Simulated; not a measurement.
Take Li in the bcc (W type) structure (space group Im-3m, No. 229; a = 3.4343 Å) as the base.

The other end (x = 1) is Na in the bcc (W type) structure (space group Im-3m, No. 229): 36.24 Å³/atom, gap zero.

Method: PBEsol/PAW, scalar-relativistic without spin-orbit coupling.

Base values:

* **Shortest interatomic distance**: 2.974 Å
* **Band gap**: zero

Modification: a fraction x = 0.25 of the Li sites is given to Na, ordered in a cell of 4 atoms (starting symmetry P2/m) and relaxed in cell and positions (stresses of about 0.2 GPa, of opposite sign, remain along two axes).

Tabulated Pauling electronegativity and covalent radius: Li 0.98, 1.28 Å; Na 0.93, 1.66 Å.

Starting cell:

```xyz
4
Lattice="-1.8234 1.8234 1.8234 3.6468 3.6468 0.0000 -1.8234 1.8234 -5.4702" Properties=species:S:1:pos:R:3 pbc="T T T"
Li     0.0000     0.0000     0.0000
Li    -1.8234     1.8234    -1.8234
Li     0.0000     3.6468    -3.6468
Na     0.0000     3.6468     0.0000
```

Q: Estimate the effect on the mixing energy.

A: The mixing energy comes out as +0.02 eV/atom (to 0.01 eV only: unlike meshes or grids).

Q: Estimate the effect on the shortest interatomic distance.

A: The shortest interatomic distance hardly changes: 2.974 Å before, 2.977 Å after. A change of k-mesh alone can shift it by about as much.

Q: How does this affect the deviation of the volume from the linear?

A: The deviation of the volume from the linear (Vegard-type) interpolation comes out as -0.3 %, which is close to zero: a change of k-mesh alone can shift the volume by a similar amount.

Q: Predict the new band gap.

A: The band gap is still zero.

Each cell is one ordered arrangement of few atoms, which overstates ordering effects compared with a random alloy. No phonon test of stability was made. Under x(Na) = 0.25, 4 atoms, P2/m the cell changed shape so far that it is another structure (Pmmm), to which the values for the alloy belong.
